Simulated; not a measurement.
Starting structure for a constructed model of the (111)A surface of 3C silicon carbide, Si-terminated, 2x2 C adatom at T4 (bottom of the slab: 4 H on 4 bottom sites).

```yaml
crystal:
  lattice:
    - [6.19426, 0.00000, 0.00000]
    - [-3.09713, 5.36438, 0.00000]
    - [0.00000, 0.00000, 26.50000]
  atoms:
    - { symbol: C, position: [0.00000, 0.00000, 0.34762] }
    - { symbol: C, position: [0.50000, 0.00000, 0.34762] }
    - { symbol: C, position: [0.00000, 0.50000, 0.34762] }
    - { symbol: C, position: [0.50000, 0.50000, 0.34762] }
    - { symbol: Si, position: [0.33333, 0.16667, 0.37147] }
    - { symbol: Si, position: [0.83333, 0.16667, 0.37147] }
    - { symbol: Si, position: [0.33333, 0.66667, 0.37147] }
    - { symbol: Si, position: [0.83333, 0.66667, 0.37147] }
    - { symbol: C, position: [0.33333, 0.16667, 0.44304] }
    - { symbol: C, position: [0.83333, 0.16667, 0.44304] }
    - { symbol: C, position: [0.33333, 0.66667, 0.44304] }
    - { symbol: C, position: [0.83333, 0.66667, 0.44304] }
    - { symbol: Si, position: [0.16667, 0.33333, 0.46690] }
    - { symbol: Si, position: [0.66667, 0.33333, 0.46690] }
    - { symbol: Si, position: [0.16667, 0.83333, 0.46690] }
    - { symbol: Si, position: [0.66667, 0.83333, 0.46690] }
    - { symbol: C, position: [0.16667, 0.33333, 0.53847] }
    - { symbol: C, position: [0.66667, 0.33333, 0.53847] }
    - { symbol: C, position: [0.16667, 0.83333, 0.53847] }
    - { symbol: C, position: [0.66667, 0.83333, 0.53847] }
    - { symbol: Si, position: [0.00000, 0.00000, 0.56232] }
    - { symbol: Si, position: [0.50000, 0.00000, 0.56232] }
    - { symbol: Si, position: [0.00000, 0.50000, 0.56232] }
    - { symbol: Si, position: [0.50000, 0.50000, 0.56232] }
    - { symbol: C, position: [0.00000, 0.00000, 0.63389] }
    - { symbol: C, position: [0.50000, 0.00000, 0.63389] }
    - { symbol: C, position: [0.00000, 0.50000, 0.63389] }
    - { symbol: C, position: [0.50000, 0.50000, 0.63389] }
    - { symbol: Si, position: [0.33333, 0.16667, 0.65775] }
    - { symbol: Si, position: [0.83333, 0.16667, 0.65775] }
    - { symbol: Si, position: [0.33333, 0.66667, 0.65775] }
    - { symbol: Si, position: [0.83333, 0.66667, 0.65775] }
    - { symbol: H, position: [0.00000, 0.00000, 0.30497] }
    - { symbol: H, position: [0.50000, 0.00000, 0.30497] }
    - { symbol: H, position: [0.00000, 0.50000, 0.30497] }
    - { symbol: H, position: [0.50000, 0.50000, 0.30497] }
    - { symbol: C, position: [0.50000, 0.00000, 0.69503] }
```

These are PBE (plane waves to 420 eV, PAW) values and carry that method's errors.

Set-up: 37 atoms, 10.3 Å thick at the start with caps and adatoms (thin: gaps and levels are the slab's own); mesh 5x5x1; 0.025 eV smearing; dipole correction on; 8 atoms held, the rest relaxed; held to the start's symmetry, so lower structures may exist; no spin, no spin-orbit, no U. Held atoms (counted from 1): 1, 2, 3, 4, 5, 6, 7, 8.

Problem. Which atoms move most when this structure relaxes, how far, and what energy is gained?

Solution. the energy falls by 0.84 eV. In PBE it lies 0.04 eV a 1x1 cell over the lowest computed structure of the same composition (2x2 C adatom at H3). Moves over a fifth of the largest (Å, atoms counted from 1):

```csv
atom,Δx,Δy,Δz
Si32,0.00,0.00,0.39
C26,0.00,0.00,-0.26
C37,0.00,0.00,-0.21
Si22,0.00,0.00,-0.15
C25,0.00,-0.02,0.10
C27,-0.02,0.01,0.10
C28,0.02,0.01,0.10
Si29,0.04,-0.02,-0.08
Si30,-0.04,-0.02,-0.08
Si31,0.00,0.05,-0.08
```

Path of the relaxation:

```json
[
 {"step": "1", "E − E_final (eV)": "0.843"},
 {"step": "2", "E − E_final (eV)": "0.328"},
 {"step": "3", "E − E_final (eV)": "0.028"},
 {"step": "4", "E − E_final (eV)": "0.006"},
 {"step": "5", "E − E_final (eV)": "0.000"},
 {"step": "6", "E − E_final (eV)": "0.000"},
 {"step": "7", "E − E_final (eV)": "0.000"}
]
```
